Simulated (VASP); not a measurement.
# Ba: energy against strain

Ba (bcc, Im-3m, 58.643 Å³/atom and stress up to 0.03 GPa in the relaxed cell, cube axes along x, y and z) under an equal strain ε along x and y, with z held. PBEsol in VASP (plane waves, PAW), 480 eV, 12×12×12 Γ-centred mesh, Methfessel-Paxton smearing 0.10 eV. Against the start cell, which lies near the measured one, the relaxed cell differs by -7.3 % in volume; the values below rest on it.

Here s stands for strain and y for E less E0.

```
strain (%)  E less E0 (meV/atom)
----------  --------------------
-1.50                       1.29
-1.00                       0.49
-0.50                       0.07
0.00                        0.00
0.50                        0.27
1.00                        0.88
1.50                        1.81
3.00                           ?
```

The 7 complete rows are fitted with a parabola, y against s. Least squares gives y = -0.002 + 0.1814·s + 0.6895·s². Residuals (row less fit): 0.013, -0.016, -0.010, 0.002, 0.009, 0.011, -0.011; standard error 0.015 (degrees of freedom: 4). Twice the quadratic coefficient over the volume, 2 × 0.6895 meV × 10⁴ × 0.1602 / 58.643 Å³, is the elastic constants 2(C11 + C12) = about 38 GPa.

Task: What does the fit predict for y at s = 3.00, and how far is the calculated value from it?

Result: y = -0.002 + 0.1814 × 3.0 + 0.6895 × 3.0² = 6.748 meV/atom. The calculation gives 6.49 meV/atom, 0.258 meV/atom below the prediction (4.0 % of the range of y in the table). The row lies outside the fitted rows, so this is an extrapolation. From the scatter of the fitted rows alone, a prediction at this place has a standard error of 0.056 meV/atom, so the miss is 4.6 times that.

A polynomial of degree 3 through the 12 other runs of the series gives 6.45 there, so most of the miss is curvature that the fit leaves out. In a metal these values are sensitive to mesh and smearing; energies are taken to zero smearing, stresses follow the free energy. Rows are the converged runs of the series near zero and its far end, less any whose ions stayed unrelaxed beside relaxed ones; series whose fitted rows scatter by over a few per cent of the range, as at a crossing or softening among them, aren't shown in this form. Most that stay on the fit to the last digits aren't either.
